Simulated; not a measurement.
Consider Y in the hcp (Mg type) structure (space group P6_3/mmc, No. 194; a = 3.594 Å, c = 5.610 Å; relaxed with 0.1 eV smearing). Axes: x lies along a and z along c of the hexagonal cell.

The values are results of PBEsol, without spin-orbit coupling, not measurements.

For the base:

* **Shortest interatomic distance**: 3.489 Å

One thing is altered: the cell is stretched by 3.00 % along z with no lateral relaxation, atoms relaxed at fixed cell.

**Question.** What does the calculation give for the shortest interatomic distance after the change?

**Answer.** The shortest interatomic distance rises by 0.068 Å to 3.557 Å.

**Question.** Predict the new stress.

**Answer.** The stress (xx, yy, zz, yz, xz, xy; compression positive) comes out as (-0.7, -0.7, -2.3, 0.0, 0.0, 0.0) GPa.

The cells carry an imposed strain or load. Stability against distortions was not tested. All final runs are without spin polarisation.
